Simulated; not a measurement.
# A computed series for BN: response to strain

The parent structure is BN in the wurtzite structure (space group P6_3mc, No. 186; a = 2.523 Å, c = 4.175 Å). Axes: x lies along a and z along c of the hexagonal cell.

Strains are applied to the cell and any free atomic positions relax.

All numbers come from an electronic-structure code, LDA, PAW, cutoff 420 eV, scalar-relativistic without spin-orbit coupling.

Candidates:
(a) uniaxial strain ε_zz = +1.80 %
(b) uniaxial strain ε_zz = +3.00 %
(c) uniaxial strain ε_zz = +2.40 %

Notes on the quantities. energy relative to the base: free energy F.

Order them by energy relative to the base, lowest first.

(a) uniaxial strain ε_zz = +1.80 % (+6.1 meV/atom), (c) uniaxial strain ε_zz = +2.40 % (+11 meV/atom), (b) uniaxial strain ε_zz = +3.00 % (+16 meV/atom)

Stability against distortions was not tested.
